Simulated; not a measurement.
Consider a (111) superlattice of 4 double layers of AlAs and 5 of GaP (both in the zinc blende type), in-plane lattice that of GaAs; the cell holds Al4As4Ga5P5. Offsets are the edge of GaP less that of AlAs.

Levels used, each named beside its values: PBE (plane waves to 420 eV, PAW); HSE06 (plane waves to 420 eV, PAW). Geometries and values that name no level are of the first. No spin–orbit coupling; PBE gaps are too small against experiment. Its k-point mesh 9×9×1, Fermi–Dirac width 0.01 eV. HSE06 ran on meshes of its own (6×6×2); its edges and gaps are taken over the mesh and over extra points off it, mostly where PBE has its edges.

Task: Predict its period, gap and band alignment.

Result: 
```
Quantity                                                                                 Value
-----------------------------------------------------------------------  ---------------------
period                                                                                 28.84 Å
in-plane lattice vector                                                                4.063 Å
strain of bulk AlAs held on this lattice, in plane and along the normal  +0.31 %, then -0.16 %
strain of bulk GaP held on this lattice, in plane and along the normal   +4.36 %, then -1.65 %
PBE gap of the superlattice over the mesh and listed points off it                     0.79 eV
slope of the mean potential energy in AlAs                                      +0.6 MV/cm × e
slope of the mean potential energy in GaP                                       -1.0 MV/cm × e
valence offset, GaP less AlAs (PBE)                                                   +0.17 eV
conduction offset, GaP less AlAs (PBE)                                                -0.63 eV
alignment (PBE)                                                            type I (straddling)
valence offset, GaP less AlAs (HSE06 edges on the PBE line-up)                        +0.20 eV
conduction offset, GaP less AlAs (HSE06 edges on the PBE line-up)                     -0.49 eV
alignment (HSE06 edges on the PBE line-up)                                 type I (straddling)
```
